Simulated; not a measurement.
The starting structures come from a database of crystals and need not be the phases stable at ambient conditions.

By PBEsol, the system below comes out a metal.

# Open channels of ScB2 (P6/mmm, not sure to be the ambient phase, 3 atoms a cell, 10.1 Å³ an atom, -5 GPa at this level) against energy

All values below come from PBEsol (plane waves, PAW).

Direction: normal of (100); mesh across the current 30×26; rigid bands, no spin-orbit coupling.

```json
[
 {"E − E_F (eV)": "-1.4", "G/A, both spins (10¹⁵ S/m²)": "0.98"},
 {"E − E_F (eV)": "-1.2", "G/A, both spins (10¹⁵ S/m²)": "0.86"},
 {"E − E_F (eV)": "-1.0", "G/A, both spins (10¹⁵ S/m²)": "[?]"},
 {"E − E_F (eV)": "-0.8", "G/A, both spins (10¹⁵ S/m²)": "0.67"},
 {"E − E_F (eV)": "-0.6", "G/A, both spins (10¹⁵ S/m²)": "0.64"},
 {"E − E_F (eV)": "-0.4", "G/A, both spins (10¹⁵ S/m²)": "0.67"},
 {"E − E_F (eV)": "-0.2", "G/A, both spins (10¹⁵ S/m²)": "0.74"},
 {"E − E_F (eV)": "0.0", "G/A, both spins (10¹⁵ S/m²)": "0.77"},
 {"E − E_F (eV)": "0.2", "G/A, both spins (10¹⁵ S/m²)": "0.77"},
 {"E − E_F (eV)": "0.4", "G/A, both spins (10¹⁵ S/m²)": "0.75"},
 {"E − E_F (eV)": "0.6", "G/A, both spins (10¹⁵ S/m²)": "[?]"},
 {"E − E_F (eV)": "0.8", "G/A, both spins (10¹⁵ S/m²)": "0.60"},
 {"E − E_F (eV)": "1.0", "G/A, both spins (10¹⁵ S/m²)": "0.47"},
 {"E − E_F (eV)": "1.2", "G/A, both spins (10¹⁵ S/m²)": "[?]"},
 {"E − E_F (eV)": "1.4", "G/A, both spins (10¹⁵ S/m²)": "[?]"}
]
```

**Question.** Fill in the missing entries.

**Answer.** 
- -1.0, G/A, both spins (10¹⁵ S/m²): 0.79
- 0.6, G/A, both spins (10¹⁵ S/m²): 0.63
- 1.2, G/A, both spins (10¹⁵ S/m²): 0.35
- 1.4, G/A, both spins (10¹⁵ S/m²): 0.27
